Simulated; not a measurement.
## CsPbBr3, response to strain

The parent structure is CsPbBr3 in the cubic perovskite structure (space group Pm-3m, No. 221; a = 5.872 Å). Axes: x, y, z lie along the cube axes.

Strains are applied to the cell and any free atomic positions relax; under biaxial strain the out-of-plane vector relaxes too.

Method: PBEsol, PAW, 420 eV (without spin-orbit coupling).

Notes on the quantities. pressure: mean of the normal stresses, compression positive.

```json
[
 {"variant": "base", "band gap": "1.43 eV", "space group": "Pm-3m (No. 221)", "pressure": "0.0 kbar", "hole mass": "0.13 mₑ (at R)"},
 {"variant": "biaxial strain −2.29 %, plane normal [001], relaxed out of plane", "band gap": "1.10 eV", "space group": "P4/mmm (No. 123)", "pressure": "10.1 kbar", "hole mass": "0.13 mₑ out of plane, 0.11 mₑ in plane (at R)"},
 {"variant": "uniaxial strain ε_xx = −1.33 %", "band gap": "1.34 eV", "space group": "P4/mmm (No. 123)", "pressure": "3.1 kbar", "hole mass": "0.12 mₑ along x, 0.13 mₑ across (at R)"},
 {"variant": "tensor shear ε_yz = −1.25 %", "band gap": "1.39 eV", "space group": "Cmmm (No. 65)", "pressure": "0.0 kbar", "hole mass": "0.13 mₑ (at R)"}
]
```

With Pb present, leaving out spin-orbit coupling can change the band edges. Effective masses come from finite differences of ±0.01 Å⁻¹. Whether these cells are dynamically stable was not tested. Many cubic perovskites are stable only at high temperature; tilts and polar distortions were not tested. This is not the structure that CsPbBr3 has at room temperature and ambient pressure.
